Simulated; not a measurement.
The starting structures come from a database of crystals and need not be the phases stable at ambient conditions.

Inside the gap of an insulator the Bloch states are evanescent, with a wavenumber k + iκ along the transport direction.

Given:

```yaml
crystal:
  lattice:
    - [4.75719, 0.00000, 0.00000]
    - [0.00000, 12.62931, 0.00000]
    - [0.00000, 6.31466, 2.38777]
  atoms:
    - { symbol: In, position: [0.75000, 0.59918, 0.00000] }
    - { symbol: In, position: [0.25000, 0.40082, 0.00000] }
    - { symbol: I, position: [0.75000, 0.85501, 0.00000] }
    - { symbol: I, position: [0.25000, 0.14499, 0.00000] }
```

Space group of this cell: Cmcm. The cell was relaxed by PBE-D3(BJ); by PBEsol its mean pressure is -0.7 GPa.

Transport runs along the normal of the first two printed cell vectors.

The gap is the functional's own. No spin-orbit coupling. Mid-gap values are interpolated on the energy grid.

Question: Give the band gap and the smallest decay constant κ at mid-gap that the program with PBEsol yields.

Answer: Gap 1.05 eV on a 6×12×12 mesh; κ = 0.159 1/Å, at (0.333, 0.000) of the in-plane reciprocal vectors. At the zone centre, at the nearest computed energy, the slowest state has κ = 0.16 1/Å.
